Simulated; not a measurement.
Starting geometry of a relaxation of a model of amorphous Ge24Se36, as a machine-learned potential (CHGNet) left it. It is a model cell: composition and starting density were chosen by hand, and all elements were melted together.

```yaml
crystal:
  lattice:
    - [12.15174, 0.00000, 0.00000]
    - [0.00000, 12.15174, 0.00000]
    - [0.00000, 0.00000, 12.15174]
  atoms:
    - { symbol: Ge, position: [0.40097, 0.45835, 0.48508] }
    - { symbol: Ge, position: [0.11132, 0.24351, 0.98356] }
    - { symbol: Ge, position: [0.92559, 0.08263, 0.76369] }
    - { symbol: Ge, position: [0.93814, 0.03583, 0.26319] }
    - { symbol: Ge, position: [0.15105, 0.52191, 0.31147] }
    - { symbol: Ge, position: [0.83867, 0.60814, 0.92275] }
    - { symbol: Ge, position: [0.53738, 0.24711, 0.42565] }
    - { symbol: Ge, position: [0.77876, 0.15396, 0.42875] }
    - { symbol: Ge, position: [0.07473, 0.01141, 0.58177] }
    - { symbol: Ge, position: [0.37389, 0.41876, 0.95477] }
    - { symbol: Ge, position: [0.57270, 0.58011, 0.00412] }
    - { symbol: Ge, position: [0.38713, 0.31834, 0.70498] }
    - { symbol: Ge, position: [0.93662, 0.58872, 0.42360] }
    - { symbol: Ge, position: [0.31801, 0.75737, 0.62849] }
    - { symbol: Ge, position: [0.31168, 0.04360, 0.80545] }
    - { symbol: Ge, position: [0.24754, 0.95508, 0.30709] }
    - { symbol: Ge, position: [0.70929, 0.56687, 0.55027] }
    - { symbol: Ge, position: [0.88414, 0.36411, 0.97447] }
    - { symbol: Ge, position: [0.41024, 0.12714, 0.10087] }
    - { symbol: Ge, position: [0.60945, 0.95011, 0.22311] }
    - { symbol: Ge, position: [0.28949, 0.74823, 0.88417] }
    - { symbol: Ge, position: [0.78165, 0.84588, 0.99199] }
    - { symbol: Ge, position: [0.59726, 0.68800, 0.29458] }
    - { symbol: Ge, position: [0.76060, 0.88374, 0.56278] }
    - { symbol: Se, position: [0.69987, 0.28843, 0.54707] }
    - { symbol: Se, position: [0.31307, 0.30445, 0.10564] }
    - { symbol: Se, position: [0.39394, 0.09854, 0.29659] }
    - { symbol: Se, position: [0.82520, 0.20786, 0.24811] }
    - { symbol: Se, position: [0.74728, 0.02676, 0.71623] }
    - { symbol: Se, position: [0.42766, 0.85579, 0.77590] }
    - { symbol: Se, position: [0.88320, 0.67433, 0.59495] }
    - { symbol: Se, position: [0.47386, 0.16263, 0.78611] }
    - { symbol: Se, position: [0.48808, 0.48857, 0.66133] }
    - { symbol: Se, position: [0.23227, 0.37850, 0.81884] }
    - { symbol: Se, position: [0.04126, 0.40329, 0.08803] }
    - { symbol: Se, position: [0.56436, 0.39649, 0.91974] }
    - { symbol: Se, position: [0.63463, 0.00811, 0.42272] }
    - { symbol: Se, position: [0.35061, 0.60271, 0.03729] }
    - { symbol: Se, position: [0.11772, 0.11183, 0.26889] }
    - { symbol: Se, position: [0.92140, 0.14421, 0.95747] }
    - { symbol: Se, position: [0.76925, 0.50752, 0.08311] }
    - { symbol: Se, position: [0.50470, 0.42075, 0.32231] }
    - { symbol: Se, position: [0.18869, 0.65327, 0.74546] }
    - { symbol: Se, position: [0.28803, 0.00490, 0.00876] }
    - { symbol: Se, position: [0.04504, 0.42633, 0.45297] }
    - { symbol: Se, position: [0.96013, 0.75125, 0.97978] }
    - { symbol: Se, position: [0.59086, 0.72720, 0.49657] }
    - { symbol: Se, position: [0.67506, 0.70730, 0.85800] }
    - { symbol: Se, position: [0.76145, 0.82153, 0.21056] }
    - { symbol: Se, position: [0.90518, 0.46445, 0.80468] }
    - { symbol: Se, position: [0.76260, 0.51668, 0.35771] }
    - { symbol: Se, position: [0.25826, 0.95935, 0.52488] }
    - { symbol: Se, position: [0.30916, 0.28270, 0.52542] }
    - { symbol: Se, position: [0.60399, 0.09433, 0.08188] }
    - { symbol: Se, position: [0.94896, 0.92488, 0.45331] }
    - { symbol: Se, position: [0.29302, 0.61511, 0.43383] }
    - { symbol: Se, position: [0.45539, 0.82638, 0.23303] }
    - { symbol: Se, position: [0.03503, 0.68490, 0.28359] }
    - { symbol: Se, position: [0.01817, 0.19425, 0.62841] }
    - { symbol: Se, position: [0.05052, 0.92856, 0.75982] }
```

Level of theory: PBE, scalar-relativistic without spin-orbit coupling, PAW (unnamed code default set, large-core Se) (plane waves to 420 eV). Sampling: one k-point at (1/4, 1/4, 1/4); Fermi-Dirac width 0.05 eV; no spin polarisation. The cell may change its shape at fixed volume.

Bonds are counted up to Ge-Ge 2.85 Å, Ge-Se 2.96 Å, Se-Se 2.76 Å.

**Question.** What does the relaxation do?

**Answer.** The energy falls by 83 meV/atom in 25 steps, and the largest force component goes from 1.42 to 0.027 eV/Å. The run converged. Stress components of up to 0.3 GPa stay. Mean coordination at one set of cut-offs (metal atoms count anions alone where O, N, F or Cl are present): Ge 3.54 to 3.54, Se 2.36 to 2.36.

**Question.** Which 12 atoms move most, and how (Å, apart from the cell's own change and a common shift)?

**Answer.** 
| atom | dx | dy | dz |
|---|---|---|---|
| Ge7 | 0.55 | 0.04 | 1.14 |
| Ge2 | 0.58 | -0.33 | 0.83 |
| Ge16 | -0.03 | 0.10 | -1.01 |
| Se25 | 0.91 | -0.07 | 0.14 |
| Ge22 | -0.51 | 0.47 | -0.56 |
| Se42 | 0.43 | -0.07 | 0.64 |
| Ge4 | 0.28 | -0.15 | -0.70 |
| Se46 | -0.61 | 0.36 | -0.20 |
| Se56 | 0.50 | 0.50 | -0.02 |
| Se32 | -0.28 | -0.28 | -0.58 |
| Ge14 | -0.59 | 0.07 | -0.29 |
| Ge18 | 0.62 | 0.08 | -0.03 |
